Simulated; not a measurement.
```
CELL_PARAMETERS angstrom
      7.01655     0.00000     0.00000
     -3.50827     6.04698    -0.00704
      0.00000    -0.01322    11.29534
ATOMIC_POSITIONS crystal
  Zn 0.15525 0.31049 0.97676
  Zn 0.16371 0.32743 0.48301
  Zn 0.17902 0.86353 0.99620
  Zn 0.16913 0.84097 0.49618
  Zn 0.65537 0.31074 0.01078
  Zn 0.66268 0.32535 0.50907
  Zn 0.68451 0.86353 0.99620
  Zn 0.67183 0.84097 0.49618
  Zn 0.36393 0.18394 0.26891
  Zn 0.35013 0.14976 0.75237
  Zn 0.33181 0.66363 0.27631
  Zn 0.34816 0.69633 0.71701
  Zn 0.82001 0.18394 0.26891
  Zn 0.79963 0.14976 0.75237
  Zn 0.81483 0.62965 0.27561
  Zn 0.83452 0.66905 0.71826
  S  0.16384 0.32768 0.18692
  S  0.15904 0.31808 0.68561
  S  0.16147 0.83318 0.19947
  O  0.16959 0.83997 0.67400
  O  0.66468 0.32935 0.19708
  O  0.66118 0.32236 0.68633
  S  0.67171 0.83318 0.19947
  O  0.67038 0.83997 0.67400
  O  0.34391 0.17163 0.44493
  O  0.34341 0.16990 0.93465
  O  0.33428 0.66856 0.45191
  S  0.33896 0.67793 0.92117
  O  0.82773 0.17163 0.44493
  O  0.82649 0.16990 0.93465
  O  0.82901 0.65802 0.45493
  S  0.82980 0.65960 0.92379
```

The mixing enthalpy is taken against the end members in the wurtzite type (which need not be the stable form of ZnS), relaxed in the same cell and mesh.

These are PBE (plane waves to 420 eV, PAW) values and carry that method's errors. No spin–orbit coupling; PBE gaps are too small against experiment. Its k-point mesh 4×4×2, Fermi–Dirac width 0.01 eV.

Give the composition and order of this alloy cell, and its volume, bond lengths, mixing enthalpy and gap.

A 32-atom cell of Zn(O,S) started in the wurtzite structure, site fractions O 0.625, S 0.375, short-range order +0.02 in the first shell of the mixed sites (0 is random, a negative value favours unlike neighbours), space group Cm at the end.
```
Item                                                                                                    Value
----------------------------------------------------------  -------------------------------------------------
volume per atom                                                                                      14.98 Å³
O–Zn bonds                                                       2.055 Å on average, from 1.982 to 2.126 (40)
S–Zn bonds                                                       2.291 Å on average, from 2.239 to 2.376 (24)
mixing enthalpy per site of the mixed sublattice                                                      198 meV
departure of the mean lattice parameter from Vegard's line  under 0.15 %, inside the noise of the relaxations
PBE gap over the mesh and listed points off it                                                        0.24 eV
gap bowing from this cell (PBE)                                                                        4.3 eV
```
